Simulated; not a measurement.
This concerns the strain energy of Ge, cell A over cell B. The value is E(A) − E(B), in meV per atom.

A: Ge (diamond, Fd-3m), 4 atoms in the cell, strained: lattice held at the given values, k-point mesh 5×7×7 on the run's own vectors.
```xyz
4
Lattice="5.6595 0.0000 0.0000 0.0000 4.0019 0.0000 0.0000 0.0000 3.9997" Properties=species:S:1:pos:R:3 pbc="T T T"
Ge     0.0000     0.0000     0.0000
Ge     1.4149     2.0009     0.0000
Ge     2.8298     2.0009     1.9999
Ge     4.2446     4.0019     1.9999
```

B: Ge (diamond, Fd-3m), 2 atoms in the cell, k-point mesh 10×10×10 on the run's own vectors.
```
Ge
1.0
    0.00000     2.87995     2.87995
    2.87995     0.00000     2.87995
    2.87995     2.87995     0.00000
Ge
2
Cartesian
  2.87995   2.87995   2.87995
  4.31992   4.31992   4.31992
```

Plane-wave PAW calculations with the program, its default PAW set, cutoff 420 eV, 500 eV for r2SCAN. The structures are at rest with PBE, within the held lattices; other levels are single points on them. HSE06 runs on coarser k-point meshes, mended by the PBE difference between the two meshes. For B alone this mend is larger than the HSE06 difference between A and B, so that value is rough and its sign unsure. Neutral cells; Fermi-Dirac smearing of at most 0.05 eV in the solids, energies taken to zero width. The lattices are those relaxed with PBE or held as stated, so at other levels the solids can be strained, which adds to the spread. A dispersion term (D3(BJ), or D4 for r2SCAN) was computed beside these levels and is taken off wherever the name lacks it. Nuclei at rest; no vibrational terms. The state moves with the level: A is free of partly filled levels with r2SCAN but metallic or partly filled with PBE. The state moves with the level: A is free of partly filled levels with HSE06 but metallic or partly filled with PBE.

Q: Give the value at the level PBE.

A: 16 meV/atom for A less B, so Ge (diamond, Fd-3m) (B) lies lower.

Q: How does the value move with the functional?

A: 
```json
[
 {"Level": "r2SCAN", "value (meV/atom)": "-7", "less PBE": "-23"},
 {"Level": "HSE06", "value (meV/atom)": "-6", "less PBE": "-22"}
]
```

The levels span 23 meV/atom, from r2SCAN (-7) to PBE (16). They disagree on the sign: B has the lattice relaxed with PBE, so PBE puts it lower, while r2SCAN favours the smaller volume of A. These are not strain energies from each level's own relaxed lattice.
